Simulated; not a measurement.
**Au: energy against strain**

Au (fcc, Fm-3m, 17.970 Å³/atom and stress up to 0.01 GPa in the relaxed cell) under an equal strain ε in the (001) plane with the normal axis free, as in a coherent film. PBE in a plane-wave DFT program (PAW, default set), 420 eV, 27×27×27 Γ-centred mesh, Fermi-Dirac smearing 0.10 eV. Against the start cell, which lies near the measured one, the relaxed cell differs by 5.8 % in volume; the values below rest on it.

Here s stands for strain and y for E less E0.

```csv
strain (%),E less E0 (meV/atom)
-1.50,1.19
-1.00,0.44
-0.50,0.09
0.00,0.00
0.50,0.09
1.00,0.35
1.50,0.79
3.00,?
```

Task: Fit y against s with a parabola, and predict the withheld value at s = 3.00.

Result: Least squares gives y = -0.024 - 0.0986·s + 0.4457·s². Residuals (row less fit): 0.063, -0.080, -0.047, 0.024, 0.052, 0.027, -0.041; standard error 0.068 (degrees of freedom: 4). The quadratic coefficient over the volume, 0.4457 meV × 10⁴ × 0.1602 / 17.970 Å³, is the biaxial elastic modulus of this plane = about 40 GPa. At the withheld row, y = -0.024 - 0.0986 × 3.0 + 0.4457 × 3.0² = 3.691 meV/atom. The calculation gives 3.22 meV/atom, 0.471 meV/atom below the prediction (14.6 % of the range of y in the table). The row lies outside the fitted rows, so this is an extrapolation. From the scatter of the fitted rows alone, a prediction at this place has a standard error of 0.259 meV/atom, so the miss is 1.8 times that.

A polynomial of degree 3 through the 12 other runs of the series gives 2.62 there. In a metal these values are sensitive to mesh and smearing; energies are taken to zero smearing, stresses follow the free energy. Spin-orbit coupling is left out, which can shift these values for the heavy elements here. Rows are the converged runs of the series near zero and its far end, less any whose ions stayed unrelaxed beside relaxed ones; series whose fitted rows scatter by over a few per cent of the range, as at a crossing or softening among them, aren't shown in this form. Most that stay on the fit to the last digits aren't either.
